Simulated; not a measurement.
## SnSe, pressure series

Consider SnSe in the GeS type structure (space group Pnma, No. 62; a = 11.492 Å, b = 4.169 Å, c = 4.385 Å; layered, stacked along the Cartesian x axis).

Cell and atoms are relaxed at each pressure.

All numbers come from PBE-D3(BJ) (PAW, spin-orbit coupling left out), earlier PAW set.

Notes on the quantities. band gap: an upper bound: an edge found on the path is not a true extremum; the base alone; enthalpy: H = E + PV relative to the base's energy.

| variant | band gap | volume per atom | enthalpy |
|---|---|---|---|
| base | 0.46 eV | 26.26 Å³ | – |
| pressure −2 GPa | 0.90 eV | 30.95 Å³ | -0.36 eV/atom |
| pressure −1 GPa | 0.53 eV | 27.17 Å³ | -0.17 eV/atom |
| pressure 2.1 GPa | 0.31 eV | 24.93 Å³ | +0.33 eV/atom |
| pressure 4.5 GPa | 0.05 eV | 23.82 Å³ | +0.70 eV/atom |
| pressure 9 GPa | zero | 22.36 Å³ | +1.35 eV/atom |
| pressure 15 GPa | zero | 21.04 Å³ | +2.16 eV/atom |
| pressure 22.5 GPa | zero | 19.83 Å³ | +3.11 eV/atom |
| pressure 30 GPa | zero | 18.90 Å³ | +4.02 eV/atom |

A case with no gap was solved on a k-mesh chosen for an insulator, which is coarse for it. Load acts through the strain it causes; cell and atoms are relaxed under it. Stability against distortions was not tested. Competing high-pressure phases were not computed. The final runs are not spin-polarised. Along this pressure series the structure jumps between pressure 4.5 GPa and pressure 9 GPa; cells beyond that are another form of it. The D3 term's C6 switches between coordination references near this geometry, which can add small steps to energies. The zero or small gap of SnSe under pressure 4.5 GPa, SnSe under pressure 9 GPa, SnSe under pressure 15 GPa and SnSe under pressure 22.5 GPa can change with the level of theory.
